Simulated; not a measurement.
Unnamed-code run on CsAu (P4mm, 2 atoms in the cell): self-consistent single point.

Computed with LDA (PW92), default PAW files made with PBE (plane waves; the unnamed code).

The change in words: 1 x 1 x 1 supercell, one Au atom moved by 0.02 angstrom along z. Reference geometry:
```xyz
2
Lattice="4.3043 0.0000 0.0000 0.0000 4.3043 0.0000 0.0000 0.0000 4.3043" Properties=species:S:1:pos:R:3 pbc="T T T"
Cs     0.0000     0.0000     0.0000
Au     2.1521     2.1521     2.1521
```

Reference input (self-consistent single point, DFT, LDA (PW92), plane waves, default PAW files made with PBE): basis.ecutwfc = 420 eV; kpoints.mp_grid.grid = 6 6 6; hamiltonian.xc = lda; hamiltonian.pseudopotentials = {kind: paw} (the program's default PAW files); scf.occupations.method = fermi_dirac; scf.occupations.width = 0.02 eV. This run's input differs from it in these lines:

Unnamed-code input:
```diff
@@ -7,3 +7,3 @@
     - { symbol: Cs, position_ang: [0.000000, 0.000000, 0.000000] }
-    - { symbol: Au, position_ang: [2.152132, 2.152132, 2.152132] }
+    - { symbol: Au, position_ang: [2.152132, 2.152132, 2.172134] }
 basis:
```

Log, with long lists cut:

```
SCF iter   1: F=—  HF=-18370.073601 eV  |F-HF|=—  |Δ(HF+E_count)|=         —  Δρ=3.61e-3  dr2=1.06e-2  ethr=1.77e-3  ⟨swp⟩=6.3  Hψ=3769  notcnv=0
all-band conjugate gradients solve this SCF's bands
preconditioner: auto → Resta (q_TF=auto, 2.292 Å⁻¹)
SCF iter   2: F=—  HF=-18370.071969 eV  |F-HF|=—  |Δ(HF+E_count)|=   1.63e-3  Δρ=1.82e-3  dr2=1.90e-3  ethr=3.79e-5  ⟨swp⟩=2.1  Hψ=1411  notcnv=0
SCF iter   3: F=—  HF=-18370.071505 eV  |F-HF|=—  |Δ(HF+E_count)|=   4.64e-4  Δρ=4.62e-4  dr2=2.00e-4  ethr=6.79e-6  ⟨swp⟩=2.0  Hψ=1280  notcnv=0
SCF iter   4: F=—  HF=-18370.071493 eV  |F-HF|=—  |Δ(HF+E_count)|=   1.14e-5  Δρ=1.24e-4  dr2=1.29e-5  ethr=7.14e-7  ⟨swp⟩=2.0  Hψ=906  notcnv=0
SCF iter   5: F=—  HF=-18370.071498 eV  |F-HF|=—  |Δ(HF+E_count)|=   4.23e-6  Δρ=2.23e-5  dr2=4.96e-7  ethr=4.62e-8  ⟨swp⟩=2.3  Hψ=1088  notcnv=0
SCF iter   6: F=-18370.071498 eV  HF=-18370.071498 eV  |F-HF|=2.71e-9  |Δ(HF+E_count)|=   8.33e-8  Δρ=4.80e-6  dr2=1.85e-8  ethr=3.57e-10  ⟨swp⟩=6.0  Hψ=3252  notcnv=0
SCF 1 converged in 6 iterations: F = -18370.071498 eV  dr2 = 1.85e-8
Free energy (F): -18370.071498 eV
Internal energy: -18370.071498 eV  (E = F + TS)
E sigma→0 (E₀):  -18370.071498 eV
Fermi energy:    6.764762 eV
--- Forces (eV/Å), atoms counted from 1 ---
  atom   1  Cs     0.00000000     0.00000000     0.00986598
  atom   2  Au    -0.00000000     0.00000000    -0.00985402
--- Stress (GPa, compression-positive) ---
       -2.393778       0.000000      -0.000000
        0.000000      -2.393778       0.000000
       -0.000000       0.000000      -2.394032
  P = ⅓ Tr σ = -2.3939 GPa (-23.939 kbar)
  The stress holds the Pulay correction. Without it, at fixed plane waves, as pw.x and ABINIT print it: P = -2.3995 GPa
```

The run converged in 6 iterations. Against the reference run the free energy hardly moves (within 1 meV/atom), the pressure hardly changes (-2.40 to -2.39 GPa), the largest force goes from 0.000 to 0.010 eV/Å and the gap on the mesh moves little (0.931 to 0.932 eV).

The starting cell comes from a database of computed structures (which also holds hypothetical and non-ambient phases and stackings), without a prior relaxation at this level. Its lattice was rescaled by up to half a per cent. For this run, on top of that: 1 x 1 x 1 supercell, one Au atom moved by 0.02 angstrom along z. Spin-orbit coupling is off. The unnamed code's pressure includes its estimate of the finite-basis (Pulay) stress.
